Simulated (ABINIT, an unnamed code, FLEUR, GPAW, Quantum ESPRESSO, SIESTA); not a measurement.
One structure in several programs: ZnO (P6_3mc, 4 atoms in the cell)

Self-consistent single point.

```yaml
crystal:
  lattice:
    - [3.23735, 0.00000, 0.00000]
    - [-1.61868, 2.80363, 0.00000]
    - [0.00000, 0.00000, 5.22206]
  atoms:
    - { symbol: Zn, position: [0.66667, 0.33333, 0.50059] }
    - { symbol: Zn, position: [0.33333, 0.66667, 0.00059] }
    - { symbol: O, position: [0.66667, 0.33333, 0.87972] }
    - { symbol: O, position: [0.33333, 0.66667, 0.37972] }
```

Shared settings, as the unnamed code writes them: kpoints.mp_grid.grid = 7 7 4; scf.occupations.method = fermi_dirac; scf.occupations.width = 0.02 eV. Potentials and cutoffs stand in the table.

| code | model | pressure (GPa) | largest force (eV/Å) | gap on the mesh (eV) | cutoff |
|---|---|---|---|---|---|
| unnamed code | PBE, PAW files | 5.14 | 0.002 | 0.798 | default |
| Quantum ESPRESSO | PBE, GBRV 1.5 ultrasoft (PBE) pseudopotentials | 5.56 | 0.003 | 0.821 | 50 Ry |
| ABINIT | PBE, PAW (JTH v2.0 PBE PAW) | 4.81 | 0.004 | 0.793 | 30 Ha |
| FLEUR | PBE, all-electron FLAPW (FLEUR), scalar-relativistic valence | – | 0.004 | 0.830 | Kmax 4.7 1/bohr |
| GPAW | PBE, GPAW PAW datasets PBE (gpaw-data 1.0.1) | – | 0.002 | 0.792 | 950 eV |
| SIESTA | GGA PBE, numerical atomic orbitals DZP, PseudoDojo PBE standard norm-conserving potentials (rewritten from UPF to PSML) | -0.95 | 0.047 | 1.129 | grid 300 Ry |

A dash marks a value that a program does not give, or that is left out as unsure.

Gaps are read on the mesh.

The spread over the programs that give each value: pressure within 6.51 GPa; largest force within 0.045 eV/Å; gap on the mesh within 0.337 eV.

SIESTA uses small atom-centred bases, whose incompleteness enters pressures, forces and empty levels differently from a plane-wave cutoff. FLEUR treats all electrons, but the usual bases taken here (sphere radii, linearisation, local orbitals, empty states) were not tested for convergence, so the values are no reference for the others. The unnamed code's pressure is given at a fixed set of plane waves, as the other plane-wave codes print theirs; with its correction for the finite basis it is 5.62 GPa (the shift of 0.48 GPa shows how far the cutoff is from converged). The pressure of GPAW is left out: its cutoff lies under the one at which its stress was checked. In the pressure, SIESTA (by 6.08) lies more than 1 GPa from the median of the plane-wave programs. In the gap, SIESTA (by 0.333) lies more than 0.12 eV from the median of the plane-wave programs.

On the base mesh (8 8 5) the same programs gave: the unnamed code pressure 5.14 GPa, gap on the mesh 0.798 eV; Quantum ESPRESSO pressure 5.57 GPa, gap on the mesh 0.821 eV; ABINIT pressure 4.82 GPa, gap on the mesh 0.794 eV; GPAW gap on the mesh 0.792 eV; FLEUR gap on the mesh 0.830 eV; SIESTA pressure -0.94 GPa, gap on the mesh 1.129 eV.

The starting cell comes from a database of computed structures (which also holds hypothetical and non-ambient phases and stackings), without a prior relaxation at this level.

Left out of this page: CP2K (on another mesh).

Keys are those of the unnamed code.
